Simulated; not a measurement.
**Pressure series in MoSe2**

Start from MoSe2 in the 2H-MoS2 type structure (space group P6_3/mmc, No. 194; layered, stacked along the Cartesian z axis).

Space group P6₃/mmc (No. 194); a = b = 3.305 Å, c = 13.096 Å, α = β = 90.00°, γ = 120.00°

```
atom  site  symmetry       x       y       z
----  ----  --------  ------  ------  ------
Mo      2c      -6m2  0.3333  0.6667  0.2500
Se      4f       3m.  0.6667  0.3333  0.1234
```

Cell and atoms are relaxed at each pressure.

The values are results of r2SCAN+rVV10 (plane waves to 500 eV, PAW, spin-orbit coupling left out), not measurements.

```csv
variant,volume per atom,band gap
base,20.65 Å³,0.98 eV
pressure −1 GPa,?,?
pressure 1.8 GPa,19.88 Å³,0.85 eV
pressure 4.2 GPa,19.19 Å³,0.73 eV
pressure 9 GPa,18.21 Å³,0.56 eV
pressure 18 GPa,16.99 Å³,0.31 eV
pressure 30 GPa,15.87 Å³,zero
pressure 45 GPa,14.85 Å³,zero
pressure 60 GPa,14.06 Å³,zero
```

Some entries are withheld; estimate them.


- pressure −1 GPa, volume per atom: 21.34 Å³
- pressure −1 GPa, band gap: 1.10 eV

A case with no gap was solved on a k-mesh chosen for an insulator, which is coarse for it. Load acts through the strain it causes; cell and atoms are relaxed under it. No phonon test of stability was made. No other phases were tried under pressure. All final runs are without spin polarisation. Gaps under 0.05 eV, about the width of the smearing, are given as zero. A zero or small gap of MoSe2 under pressure 30 GPa, MoSe2 under pressure 45 GPa and MoSe2 under pressure 60 GPa can be the functional's error rather than a property of the material.

The program is a code for electronic structure.
